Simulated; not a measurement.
The parent structure is SnTe in the rock salt structure (space group Fm-3m, No. 225; a = 6.370 Å). Axes: x, y, z lie along the cube axes.

Calculations: r2SCAN, without spin-orbit coupling.

A first run, uniaxial strain ε_zz = +2.01 %, gives secant values C11 ≈ 110 GPa and C12 ≈ 3.2 GPa from its stress. A second run applies uniaxial stress, 3 GPa tension along x.

Question: What does linear elasticity predict for Young's modulus in the second run, and what does the run give?

Answer: Linear elasticity: (C11 − C12)(C11 + 2 C12)/(C11 + C12) = 110 GPa. The run gives 110 GPa; any difference comes from nonlinear terms at these strains and numerical noise.

Stability under load was not tested beyond the relaxation.
